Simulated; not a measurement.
## BP: uniaxial stress, 0.5 GPa compression along z

Take BP in the zinc blende structure (space group F-43m, No. 216; a = 4.537 Å) as the base. Axes: x, y, z lie along the cube axes.

Perturbation: uniaxial stress, 0.5 GPa compression along z, with the cell and atoms free to relax against it.

The values are results of an electronic-structure code, r2SCAN, PAW, cutoff 500 eV, no spin-orbit coupling, not measurements. k-mesh 12×12×12 (Γ-centred); smearing 0.05 eV (Fermi–Dirac).

The volume per atom hardly moves (from 11.67 Å³ to 11.66 Å³) and the space group goes from F-43m (No. 216) to I-4m2 (No. 119). The shortest interatomic distance remains 196.4 pm and the energy hardly moves. The band gap drops by 0.03 eV, from 1.41 eV to 1.38 eV and the gap character amounts to indirect, Γ → k = (0.417, 0.417, 0) in the run's primitive reciprocal basis. The smallest direct gap shrinks by 0.02 eV (3.60 eV → 3.58 eV) and the electron mass remains 1.3 mₑ along k, 0.22 mₑ across (off the special points). The valence-band top at Γ (three highest levels, from the VBM) becomes 0.00, -0.02, -0.02 eV (base: 0.00, 0.00, 0.00 eV) and the conduction-band valleys along ⟨100⟩, equivalent in the base, split: the one along [001], the stress axis, is now the lowest. The strain response (xx, yy, zz) amounts to (+0.02, +0.02, −0.15) %.

Final structure:

```
BP
1.0
    0.00000     2.26884     2.26487
    2.26884     0.00000     2.26487
    2.26884     2.26884     0.00000
P B
1 1
Direct
  0.25000   0.25000   0.25000
  0.00000   0.00000   0.00000
```

Effective masses come from finite differences of ±0.01 Å⁻¹. Along k means along the line from Γ to the band edge. Stability under load was not tested beyond the relaxation. Labels are those of the standard path for the cell's own space group.
